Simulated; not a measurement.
```
CELL_PARAMETERS angstrom
      3.20583     0.00000     0.00000
     -1.60291     2.77633     0.00000
      0.00000     0.00000    26.41217
ATOMIC_POSITIONS crystal
  B  0.00000 0.00000 0.99958
  P  0.00000 0.00000 0.07493
  B  0.66667 0.33333 0.10002
  P  0.66667 0.33333 0.17442
  B  0.33333 0.66667 0.19941
  P  0.33333 0.66667 0.27469
  B  0.66667 0.33333 0.29991
  P  0.66667 0.33333 0.37510
  B  0.33333 0.66667 0.40029
  P  0.33333 0.66667 0.47554
  B  0.66667 0.33333 0.50064
  P  0.66667 0.33333 0.57506
  B  0.00000 0.00000 0.60001
  P  0.00000 0.00000 0.67535
  B  0.66667 0.33333 0.70044
  P  0.66667 0.33333 0.77484
  B  0.33333 0.66667 0.79979
  P  0.33333 0.66667 0.87514
  B  0.66667 0.33333 0.90023
  P  0.66667 0.33333 0.97463
```

Level of theory: PBE (plane waves to 420 eV, PAW). No spin–orbit coupling; PBE gaps are too small against experiment. Its k-point mesh 9×9×2, Fermi–Dirac width 0.01 eV.

Question: Which polytype is this, and how does it compare with the cubic form?

Answer: BP 10H (hchhhchchc), stacking ACBCBCACBC, hexagonality 60 %, space group P3m1 (a stacking that need not occur in nature); +3.9 meV/atom against 3C, layer spacing over a = 0.8239 (ideal 0.8165).
